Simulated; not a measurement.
# GeS under a change: S → Se

Take GeS in the GeS type structure (space group Pnma, No. 62; a = 10.661 Å, b = 3.681 Å, c = 4.356 Å; layered, stacked along the Cartesian x axis) as the base.

One thing is altered: Se takes the place of S on all its sites, then cell and atoms are relaxed.

Calculations: PBE-D3(BJ) (PAW, no spin-orbit coupling). Settings: 3×9×8 k-points, 0.05 eV Fermi–Dirac smearing.

```tsv
quantity	base	changed	shift
volume per atom	21.37 Å³	23.54 Å³	+2.17 Å³
shortest interatomic distance	2.462 Å	2.584 Å	+0.1215 Å
band gap	1.24 eV	0.73 eV	-0.504 eV
gap character	indirect, Γ–Z (67 % along) → Γ	indirect, Γ–Z (67 % along) → Γ–Z (0.17 of the way)	–
smallest direct gap	1.26 eV	0.93 eV	-0.33 eV
width of the top valence band	1.40 eV	1.54 eV	+0.14 eV
electron mass	–	0.081 mₑ along a, 1.2 mₑ along b, 1.5 mₑ along c (off the special points)	–
```

Cost of the whole job for the changed cell (relaxation, final SCF and bands): about 10 core-minutes (a rough figure).

Effective masses come from finite differences of ±0.01 Å⁻¹. Whether these cells are dynamically stable was not tested. The program warned that a D3 coordination switch lies within reach, so dispersion energies are less smooth here.
